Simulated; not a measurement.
The starting structures come from a database of crystals and need not be the phases stable at ambient conditions.

Consider the following.

```xyz
2
Lattice="4.0043 0.0000 0.0000 -2.0021 3.4678 0.0000 2.0021 -1.1559 3.2695" Properties=species:S:1:pos:R:3 pbc="T T T"
Be     0.0000     0.0000     0.0000
Te     4.0043     0.0000     2.4521
```

Space group of this cell: F-43m, zinc blende. The cell is taken as given.

Computed with r2SCAN (plane waves, PAW).

The current runs along the normal of the first two printed vectors; no spin-orbit coupling. Scaled by the factor s: all lengths (ions clamped). Meshes 10×10×10 and 12×12 across the current in all rows.

| s | mean pressure (GPa) | band gap (eV) |
|---|---|---|
| 0.98 | 3.8 | 2.23 |
| 1.00 | -0.2 | 2.38 |
| 1.02 | -3.3 | ? |

**Question.** Take the slope of the band gap against ln s from the two given rows, extrapolate to s = 1.02, and say what the run there gives.

**Answer.** Slope = (2.23 − 2.38) / ln 0.98 = 7.42 eV. The line gives 2.38 + (7.42) × ln 1.02 = 2.53 eV. The run gives 2.52 eV, 0.01 eV under the line, a small part of the predicted step.
